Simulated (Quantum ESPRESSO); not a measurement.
# Worked example: self-consistent single point of BeO (P6_3mc, 8 atoms in the cell) in Quantum ESPRESSO

Method of the run: LDA (PZ), GBRV 1.5 ultrasoft (LDA) pseudopotentials (plane waves; Quantum ESPRESSO).

Input as run:

```fortran
&CONTROL
   calculation = 'scf'
   prefix = 'BeO'
   outdir = './work'
   pseudo_dir = './'
   tprnfor = .true.
   tstress = .true.
/
&SYSTEM
   ibrav = 4
   celldm(1) = 5.06874665
   celldm(3) = 3.2737433848
   nat = 8
   ntyp = 2
   ecutwfc = 40
   ecutrho = 200
   occupations = 'smearing'
   smearing = 'cold'
   degauss = 0.0147
/
&ELECTRONS
   conv_thr = 1.0d-10
   mixing_beta = 0.3
/
ATOMIC_SPECIES
Be     9.0122  be_lda_v1.4.uspp.F.UPF
O     15.9990  o_lda_v1.2.uspp.F.UPF
ATOMIC_POSITIONS {angstrom}
Be    0.00000000    0.00000000    0.00000000
Be    0.00000000    0.00000000    4.39052400
Be    1.34113261    0.77430327    6.58736659
Be    0.00000000    1.54860654    2.19684259
O     0.00000000    0.00000000    7.13161594
O     0.00000000    0.00000000    2.74109194
O     1.34113261    0.77430327    4.94627653
O     0.00000000    1.54860654    0.55575253
K_POINTS {automatic}
11 11 3  0 0 0
```

The program printed (abridged):

```
     G-vector sticks info
     --------------------
     sticks:   dense  smooth     PW     G-vecs:    dense   smooth      PW
     Sum         361     283     85                17607    12601    2245

     bravais-lattice index     =            4
     lattice parameter (alat)  =       5.0687  a.u.
     unit-cell volume          =     369.2130 (a.u.)^3
     number of atoms/cell      =            8
     number of atomic types    =            2
     number of electrons       =        40.00
     number of Kohn-Sham states=           24
     kinetic-energy cutoff     =      40.0000  Ry
     charge density cutoff     =     200.0000  Ry
     scf convergence threshold =      1.0E-10
     mixing beta               =       0.3000
     number of iterations used =            8  plain     mixing
     Exchange-correlation= SLA  PZ   NOGX NOGC
                           (   1   1   0   0   0   0   0)

     crystal axes: (cart. coord. in units of alat)
               a(1) = (   1.000000   0.000000   0.000000 )
               a(2) = (  -0.500000   0.866025   0.000000 )
               a(3) = (   0.000000   0.000000   3.273743 )

     reciprocal axes: (cart. coord. in units 2 pi/alat)
               b(1) = (  1.000000  0.577350 -0.000000 )
               b(2) = (  0.000000  1.154701  0.000000 )
               b(3) = (  0.000000 -0.000000  0.305461 )

     ./be_lda_v1.4.uspp.F.UPF
     Pseudo is Ultrasoft, Zval =  4.0
     Using radial grid of  769 points,  6 beta functions with:
     Q(r) pseudized with 10 coefficients,  rinner =    1.000   1.000   1.000
                                                       1.000   1.000

     ./o_lda_v1.2.uspp.F.UPF
     Pseudo is Ultrasoft + core correction, Zval =  6.0
     Using radial grid of  737 points,  5 beta functions with:
     Q(r) pseudized with  8 coefficients,  rinner =    0.900   0.900   0.900
                                                       0.900   0.900

     atomic species   valence    mass     pseudopotential
     Be                4.00     9.01220     Be( 1.00)
     O                 6.00    15.99900     O ( 1.00)

     12 Sym. Ops. (no inversion) found ( 6 have fractional translation)

   Cartesian axes

     site n.     atom                  positions (alat units)
         1        Be     tau(   1) = (   0.0000000   0.0000000   0.0000000  )
         2        Be     tau(   2) = (   0.0000000   0.0000000   1.6368717  )
         3        Be     tau(   3) = (   0.5000000   0.2886751   2.4558968  )
         4        Be     tau(   4) = (   0.0000000   0.5773503   0.8190251  )
         5        O      tau(   5) = (   0.0000000   0.0000000   2.6588034  )
         6        O      tau(   6) = (   0.0000000   0.0000000   1.0219317  )
         7        O      tau(   7) = (   0.5000000   0.2886751   1.8440669  )
         8        O      tau(   8) = (   0.0000000   0.5773503   0.2071952  )

     number of k points=    32  Marzari-Vanderbilt smearing, width (Ry)=  0.0147
                       cart. coord. in units 2pi/alat
        k(    1) = (   0.0000000   0.0000000   0.0000000), wk =   0.0055096
        k(    2) = (   0.0000000   0.0000000   0.1018202), wk =   0.0110193
        k(    3) = (   0.0000000   0.1049728   0.0000000), wk =   0.0330579
   [... 29 lines left out ...]

     Dense  grid:    17607 G-vectors     FFT dimensions: (  24,  24,  80)

     Smooth grid:    12601 G-vectors     FFT dimensions: (  24,  24,  72)

     Initial potential from superposition of free atoms

     starting charge      39.9994, renormalised to      40.0000

     Self-consistent Calculation

     iteration #  1     ecut=    40.00 Ry     beta= 0.30
     Davidson diagonalization with overlap
     ethr =  1.00E-02,  avg # of iterations =  2.0

     total energy              =    -242.13267095 Ry
     estimated scf accuracy    <       1.08450421 Ry

     iteration #  2     ecut=    40.00 Ry     beta= 0.30
     Davidson diagonalization with overlap
     ethr =  2.71E-03,  avg # of iterations =  2.0

     total energy              =    -242.22971549 Ry
     estimated scf accuracy    <       0.10487849 Ry

     iteration #  3     ecut=    40.00 Ry     beta= 0.30
     Davidson diagonalization with overlap
     ethr =  2.62E-04,  avg # of iterations =  2.4

     total energy              =    -242.23711545 Ry
     estimated scf accuracy    <       0.02339199 Ry

   [... 7 blocks of this kind left out ...]

     iteration # 11     ecut=    40.00 Ry     beta= 0.30
     Davidson diagonalization with overlap
     ethr =  7.09E-13,  avg # of iterations =  4.6

     total energy              =    -242.23798880 Ry
     estimated scf accuracy    <          1.3E-10 Ry

     iteration # 12     ecut=    40.00 Ry     beta= 0.30
     Davidson diagonalization with overlap
     ethr =  3.22E-13,  avg # of iterations =  1.7

     End of self-consistent calculation

          k = 0.0000 0.0000 0.0000 (  1569 PWs)   bands (ev):

   -88.5802 -88.5801 -88.5588 -88.5588 -12.4323 -11.6781 -11.6012 -10.5893
    -0.3260   2.5190   2.5950   5.0888   5.0888   5.4847   5.4847   5.5858
     5.5858   5.9775   6.0289   6.0289  13.6560  15.6430  15.9315  17.7723

          k = 0.0000 0.0000 0.1018 (  1570 PWs)   bands (ev):

   -88.5803 -88.5800 -88.5588 -88.5587 -12.3362 -12.0599 -11.1579 -10.7529
     0.0580   1.1008   4.1295   5.1455   5.1455   5.3028   5.3028   5.4383
     5.7794   5.7794   5.9603   5.9603  14.0016  14.8103  16.7325  17.4671

   [... 30 blocks of this kind left out ...]

     the Fermi energy is     9.9661 ev

!    total energy              =    -242.23798880 Ry
     estimated scf accuracy    <          3.0E-11 Ry
     smearing contrib. (-TS)   =       0.00000000 Ry
     internal energy E=F+TS    =    -242.23798880 Ry

     The total energy is F=E-TS. E is the sum of the following terms:
     one-electron contribution =     -88.47311913 Ry
     hartree contribution      =      49.40162656 Ry
     xc contribution           =     -48.87794112 Ry
     ewald contribution        =    -154.28855511 Ry

     convergence has been achieved in  12 iterations

     Forces acting on atoms (cartesian axes, Ry/au):

     atom    1 type  1   force =    -0.00000000    0.00000000    0.00580153
     atom    2 type  1   force =     0.00000000    0.00000000    0.00580153
     atom    3 type  1   force =     0.00000000   -0.00000000   -0.00181417
     atom    4 type  1   force =     0.00000000    0.00000000   -0.00181417
     atom    5 type  2   force =     0.00000000    0.00000000    0.00470904
     atom    6 type  2   force =     0.00000000    0.00000000    0.00470904
     atom    7 type  2   force =    -0.00000000   -0.00000000   -0.00869640
     atom    8 type  2   force =     0.00000000    0.00000000   -0.00869640

     Total force =     0.016417     Total SCF correction =     0.000001

          total   stress  (Ry/bohr**3)                   (kbar)     P=      -57.64
  -0.00035483  -0.00000000  -0.00000000          -52.20       -0.00       -0.00
  -0.00000000  -0.00035483  -0.00000000           -0.00      -52.20       -0.00
  -0.00000000  -0.00000000  -0.00046581           -0.00       -0.00      -68.52

   JOB DONE.
```

The run converged in 12 iterations.

The starting cell was generated: these elements placed on a structure prototype, without a prior relaxation; it need not be a known phase or ordering of this composition. Its lattice was rescaled by a random factor within 2.5 % of one. With a pressure of about -6 GPa the cell is away from its equilibrium volume at this level.

Cost on one core of a shared machine: roughly 30 s.
